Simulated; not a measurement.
System: antifluorite Na2S. Method: G0W0@HSE06 (plane waves, hard PAW, contour deformation, complete-basis limit).

Numerical settings: largest k mesh 6×6×6 (not extrapolated in the mesh).

The cell has the measured lattice: a = b = c = 6.5258 Å, α = β = γ = 90.00°.

Question: Estimate the band gap that the calculation returns.

Answer: 
- band gap = 4.87 eV (direct)

Note: GW on a hybrid start was not checked against another program; cell and atoms aren't relaxed at this level; the gap holds a correction of +0.21 eV to the complete basis.

Static lattice: no zero-point or thermal effects.

Computing time: about 4 core-hours (a rough figure).

The program is a first-principles code.
